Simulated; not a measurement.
Defect migration in wurtzite GaN: interstitial Li, charge state +1. The step: Li moves alone to another site; the atom moves 2.62 Å along (0.00, -0.01, 0.50) of the unit cell; the moving atom starts with neighbours 2 Ga at 2.35, Ga at 2.36, 2 Ga at 2.41, Ga at 2.41; 2 N at 1.96, N at 1.97 Å and ends with Ga at 2.34, Ga at 2.35, Ga at 2.36, 2 Ga at 2.41, Ga at 2.41; N at 1.95, 2 N at 1.96 Å. A PBE band (plane-wave PAW, one k-point at (0.125, 0.250, 0.250), 72 host sites, 22 SCF runs with any check of the saddle's order, static, no finite-size correction) gives a forward barrier of 1.16 eV. The saddle point's order was not checked, and it lies on a symmetry element of the cell, where a band can be held. The charge state is imposed; whether it is stable for some Fermi level was not computed. Sites that were not tried may lie lower.

Single points at the band's start and saddle point can refine it. Rough cost of one point, in units of the band's mean SCF on the same machine:

| Level | Cost of one point |
|---|---|
| PBE, a 2×2×2 k-point mesh shifted by half a step along c | about 8 |
| r2SCAN at 500 eV, one k-point at (0.125, 0.250, 0.250) | about 6 |

Q: Which of these move the barrier by more than 0.1 eV, and how far does each move it?

A: Not one does. PBE, a 2×2×2 k-point mesh shifted by half a step along c: 0.00 eV; r2SCAN at 500 eV, one k-point at (0.125, 0.250, 0.250): +0.04 eV. Each functional is compared with PBE at the same k-points.

The program is an electronic-structure code.
